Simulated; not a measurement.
Base system: Cu in the fcc (Cu type) structure (space group Fm-3m, No. 225; a = 3.518 Å; relaxed with 0.1 eV smearing).

Structures relaxed with LDA, no SOC.

Base:

Simulated powder pattern, Cu Kα1, λ = 1.54056 Å (kinematic, ideal powder, no thermal factors, no anomalous dispersion; the 14 strongest lines at most, above 2 %, up to 2θ = 90°):

```json
[
 {"2θ (°)": "44.57", "I/Imax (%)": "100", "hkl": "(111)"},
 {"2θ (°)": "51.94", "I/Imax (%)": "46", "hkl": "(200)"},
 {"2θ (°)": "76.52", "I/Imax (%)": "26", "hkl": "(220)"}
]
```

Now apply this change: an isotropic linear strain of +1.50 %, atoms relaxed at fixed cell.

Problem. Where do the lines fall after the change?

Solution. 
Simulated powder pattern, Cu Kα1, λ = 1.54056 Å (kinematic, ideal powder, no thermal factors, no anomalous dispersion; the 14 strongest lines at most, above 2 %, up to 2θ = 90°):

```
2θ (°)  I/Imax (%)    hkl
------  ----------  -----
43.88          100  (111)
51.11           47  (200)
75.19           26  (220)
```

The indices refer to the base's conventional cell; one index is shown for lines that coincide.

Whether these cells are dynamically stable was not tested. The final runs are not spin-polarised.
